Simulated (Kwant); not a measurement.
Model: Hückel tight-binding model, one pz orbital an atom, one spin, coherent transport at 0 K (Kwant). Conductance is in e²/h.

Device: π system c1ccc2cc3cc4ccccc4cc3cc2c1 between two chain leads. The π system is taken as planar. Atoms are numbered from 0 in the order of the SMILES. Site energies (eV, carbon 0): [0.0, 0.0, 0.0, 0.0, 0.0, 0.0, 0.0, 0.0, 0.0, 0.0, 0.0, 0.0, 0.0, 0.0, 0.0, 0.0, 0.0, 0.0]. Bonds (i, j, β in eV): (0,1,-2.4) (1,2,-2.4) (2,3,-2.4) (3,4,-2.4) (4,5,-2.4) (5,6,-2.4) (6,7,-2.4) (7,8,-2.4) (8,9,-2.4) (9,10,-2.4) (10,11,-2.4) (11,12,-2.4) (12,13,-2.4) (13,14,-2.4) (14,15,-2.4) (15,16,-2.4) (16,17,-2.4) (17,0,-2.4) (16,3,-2.4) (14,5,-2.4) (12,7,-2.4). Leads: chains of hopping −3.6 eV, joined by −1.2 eV to atoms 0 and 15.

Site energies and bond integrals are typed Hückel values.

Sweep values stay those of the base run.

One input was changed, with this effect: transmission at E = 0 0.039 → 0.069.

Problem. Which change was it?
(A) contacts moved from atoms [0, 15] to [0, 11]
(B) contacts moved from atoms [0, 15] to [2, 13]
(C) contacts moved from atoms [0, 15] to [2, 4]
(D) contacts moved from atoms [0, 15] to [4, 13]
(E) contacts moved from atoms [0, 15] to [0, 1]
(F) contacts moved from atoms [0, 15] to [0, 6]

Solution. D, contacts moved from atoms [0, 15] to [4, 13]
